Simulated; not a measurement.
Step 2 of the relaxation of Li on the Zn site + 1 H in wurtzite ZnO, charge 0: positions (Å) and forces (eV/Å). All values below come from PBE, PAW (plane waves to 420 eV). 2×2×2 shifted k-points, no spin polarisation. The relaxation began from host sites, with small random moves. Other starts of this defect can end lower.

```
97
Lattice="9.8385 0.0000 0.0000 0.0000 11.3605 0.0000 0.0000 0.0000 10.5876" Properties=species:S:1:pos:R:3:forces:R:3 pbc="T T T"
Li    -0.0355     2.0857     5.2027    0.0553    1.2007   -0.3381
Zn    -0.0290     3.7978     2.6633    0.2597    0.0731   -0.0140
Zn     1.5878     0.9792     2.6441    0.4102   -0.2744    0.1822
Zn     1.6553     4.7077     5.2737   -0.1016    0.1920   -0.0532
O      0.0082     1.8895     2.0227   -0.3853    0.2827   -0.4459
O      0.0162     3.9092     4.6089   -0.4016   -0.1410    0.2199
O      1.5734     0.9799     4.6767   -0.7288   -0.5654    0.3543
O      1.6443     4.7333     1.9742   -0.0867   -0.0187    0.0534
Zn    -0.0050     1.8936    10.5581    0.0266    0.0286    0.1990
Zn    -0.0301     3.7396     7.8493    0.2707    0.1042    0.1304
Zn     1.5918     0.9496     7.9055    0.4543    0.0454    0.1116
Zn     1.6267     4.7298    10.5649    0.0249   -0.0413   -0.0073
O      0.0058     1.8339     7.1883   -0.4794   -0.5540   -0.2860
O     -0.0034     3.7766     9.9016   -0.0269   -0.0750   -0.1829
O      1.6348     0.9466     9.9334   -0.0155   -0.0129   -0.0540
O      1.6289     4.7536     7.2786    0.0133   -0.3871    0.0927
Zn     0.0048     7.5511     5.2928    0.0235    0.0249   -0.0682
Zn     0.0061     9.4695     2.6341   -0.0400   -0.0424   -0.0987
Zn     1.6464     6.6202     2.6394   -0.0487   -0.0467   -0.0511
Zn     1.6390    10.3866     5.2543    0.0008    0.2650    0.3299
O      0.0006     7.5758     1.9952    0.0099    0.0117    0.0662
O     -0.0248     9.4808     4.6397    0.3611   -0.3884   -0.0381
O      1.6501     6.6460     4.6357    0.0330   -0.0172    0.0939
O      1.6434    10.4234     2.0107   -0.0163    0.0543    0.0518
Zn    -0.0033     7.5733    10.5804    0.0482   -0.0378   -0.0113
Zn     0.0089     9.4511     7.9462   -0.0243    0.0785    0.0031
Zn     1.6393     6.6148     7.9298    0.0138    0.0635    0.0776
Zn     1.6413    10.4174    10.5914    0.0563    0.0003   -0.0635
O     -0.0008     7.5677     7.2981   -0.0343    0.0179   -0.0805
O      0.0022     9.4686     9.9473   -0.0222    0.0086    0.0101
O      1.6398     6.6238     9.9402   -0.0285    0.0592   -0.0398
O      1.6569    10.4042     7.3276   -0.2656   -0.0049   -0.4409
Zn     3.2504     1.8975     5.2630    0.0034   -0.1167    0.3002
Zn     3.2703     3.7894     2.6317   -0.0516   -0.0171   -0.1054
Zn     4.9190     0.9538     2.6506   -0.0204   -0.0670   -0.0538
Zn     4.9081     4.7210     5.2804    0.0954    0.1031    0.0988
O      3.2686     1.8824     2.0073   -0.0384   -0.0168    0.1150
O      3.3060     3.7675     4.6298   -0.1635    0.1212   -0.0223
O      4.9148     0.9588     4.6546    0.0561    0.0036   -0.0118
O      4.9151     4.7263     2.0024    0.0991    0.0224   -0.0084
Zn     3.2691     1.8869    10.5894    0.0106    0.0023   -0.0640
Zn     3.2774     3.7763     7.9378   -0.1200    0.0628   -0.0253
Zn     4.9214     0.9425     7.9413   -0.3378    0.0181    0.0067
Zn     4.9201     4.7277    10.5748   -0.0522    0.0191    0.0249
O      3.2756     1.9087     7.2710   -0.0592   -0.2446    0.1345
O      3.2789     3.7791     9.9448   -0.0060    0.0108   -0.0287
O      4.9176     0.9445     9.9528   -0.0048    0.0409    0.0087
O      4.9117     4.7273     7.2936    0.0207    0.0713   -0.0372
Zn     3.2827     7.5721     5.2933   -0.0218   -0.0040   -0.0151
Zn     3.2812     9.4631     2.6436    0.0322    0.0671   -0.0649
Zn     4.9208     6.6232     2.6357   -0.0122    0.0316   -0.0146
Zn     4.9166    10.4252     5.2912    0.0696    0.0035    0.0247
O      3.2813     7.5806     2.0034    0.0384   -0.0520   -0.0621
O      3.2741     9.4778     4.6519    0.0818   -0.0602   -0.0052
O      4.9168     6.6233     4.6443    0.0244   -0.0364    0.0224
O      4.9254    10.4145     2.0078   -0.0435    0.0329    0.0438
Zn     3.2796     7.5733    10.5739   -0.0263   -0.0176    0.0674
Zn     3.2768     9.4617     7.9331    0.1462    0.0097    0.1004
Zn     4.9206     6.6244     7.9333   -0.0342   -0.0299   -0.0092
Zn     4.9199    10.4176    10.5912   -0.0112   -0.0590   -0.0155
O      3.2760     7.5745     7.2986    0.0583   -0.0482   -0.0345
O      3.2844     9.4632     9.9445   -0.0285    0.0653    0.0284
O      4.9175     6.6256     9.9394    0.0431   -0.0242    0.0146
O      4.9209    10.4135     7.2961   -0.0239   -0.0607    0.0056
Zn     6.5722     1.9203     5.2848   -0.0546   -0.3375    0.3434
Zn     6.5634     3.7835     2.6250   -0.0183    0.0493    0.1364
Zn     8.2348     0.9565     2.7092   -0.1256   -0.1048   -0.2536
Zn     8.1611     4.7741     5.2616    0.5804   -0.3034    0.1493
O      6.5732     1.8853     2.0156    0.0935   -0.0418    0.1161
O      6.5702     3.7735     4.6828   -0.1964    0.1991   -0.4490
O      8.2318     0.9742     4.6888    0.6925   -0.5080    0.5084
O      8.1944     4.7412     1.9830   -0.1298    0.0053   -0.0397
Zn     6.5592     1.8879    10.5963    0.0171    0.0125   -0.0682
Zn     6.5576     3.7897     7.9270   -0.1999   -0.1868    0.1084
Zn     8.1658     0.9117     7.9303    0.2273    0.1988   -0.0797
Zn     8.1991     4.7250    10.5626    0.0567    0.0300   -0.0148
O      6.5340     1.8705     7.3187    0.2427    0.2091   -0.2275
O      6.5567     3.7848     9.9438   -0.0150   -0.0953   -0.0061
O      8.1996     0.9397     9.9391   -0.0433    0.0127   -0.0515
O      8.1770     4.7091     7.3137    0.1206    0.2240   -0.2996
Zn     6.5471     7.5801     5.2929   -0.0192    0.0193   -0.0366
Zn     6.5656     9.4689     2.6406   -0.0369    0.0142    0.0303
Zn     8.1987     6.6309     2.6381    0.0331   -0.0040   -0.0278
Zn     8.2153    10.3662     5.3014   -0.3732    0.3842   -0.0601
O      6.5615     7.5799     2.0008   -0.0367   -0.0567   -0.0140
O      6.5629     9.4732     4.6521   -0.0890    0.0138   -0.0189
O      8.1851     6.6412     4.6460   -0.0155    0.2609   -0.0328
O      8.1980    10.4189     2.0084    0.0771    0.1270    0.0883
Zn     6.5631     7.5658    10.5797   -0.0373    0.0414    0.0097
Zn     6.5557     9.4649     7.9455   -0.1358   -0.0827    0.0273
Zn     8.1979     6.6207     7.9275   -0.0005   -0.0520    0.0482
Zn     8.1994    10.4118    10.5968    0.0114    0.0124   -0.0133
O      6.5609     7.5719     7.2939   -0.0300   -0.0245    0.0258
O      6.5640     9.4683     9.9482   -0.0295   -0.0257    0.0006
O      8.1989     6.6277     9.9345    0.0109   -0.0332   -0.0029
O      8.1795    10.3838     7.2839    0.2580    0.0505    0.1850
H     -0.0027     0.5627     5.6790    0.0856    0.2559   -0.1998
```

The cell's energy here lies 3.01 eV above the relaxed end, reached after 16 steps.
